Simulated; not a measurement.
Response to strain in Be

The parent structure is Be in the hcp (Mg type) structure (space group P6_3/mmc, No. 194; a = 2.255 Å, c = 3.558 Å; relaxed with 0.1 eV smearing). Axes: x lies along a and z along c of the hexagonal cell.

Strains are applied to the cell and any free atomic positions relax; under biaxial strain the out-of-plane vector relaxes too.

All numbers come from plane-wave PAW DFT at the PBEsol level (unnamed code 420 eV), scalar-relativistic without spin-orbit coupling.

Candidates:
(a) biaxial strain −3.00 %, plane normal [001], relaxed out of plane
(b) biaxial strain −0.50 %, plane normal [001], relaxed out of plane
(c) biaxial strain −2.00 %, plane normal [001], relaxed out of plane

Notes on the quantities. in-plane stress: mean in-plane stress (compression positive).

**Question.** Order them by in-plane stress, highest first.

**Answer.** (a) biaxial strain −3.00 %, plane normal [001], relaxed out of plane (+12.1 GPa), (c) biaxial strain −2.00 %, plane normal [001], relaxed out of plane (+7.7 GPa), (b) biaxial strain −0.50 %, plane normal [001], relaxed out of plane (+1.8 GPa)

Whether these cells are dynamically stable was not tested.
